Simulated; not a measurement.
For ZnS (P6₃mc, No. 186, 16 atoms in the cell; start COD 9000086; 8H polytype, with eight ZnS layers along c; not the four-atom wurtzite cell), LDA (plane waves, PAW) gives:

```
Item                                 Result
-----------------------------  ------------
lattice constant a                  3.743 Å
lattice parameter c                24.489 Å
cohesive energy                3.72 eV/atom
band gap at the measured cell       1.88 eV
```

**Question.** What does r²SCAN (plane waves, PAW) give for the same quantities?

**Answer.** 
- lattice constant a: 3.809 Å (grows by 1.8 %)
- lattice parameter c: 24.912 Å (increases by 1.7 %)
- cohesive energy: 3.19 eV/atom (drops by 0.53 eV/atom)
- band gap at the measured cell: 2.69 eV (rises by 0.81 eV)

Changes are worked out from the printed values.

Unless a cell is named, each level is at its own relaxed cell (LDA 18.57, r²SCAN 19.57 Å³/atom).

Density-functional gaps are differences of (generalised) Kohn–Sham levels.

Caveats: the relaxation could not lower the start's symmetry, so the cell can be a saddle point above a distorted one (LDA, r²SCAN). The program's density-functional and Hartree–Fock values are scalar-relativistic unless marked +SOC, with PAW data made under PBE.
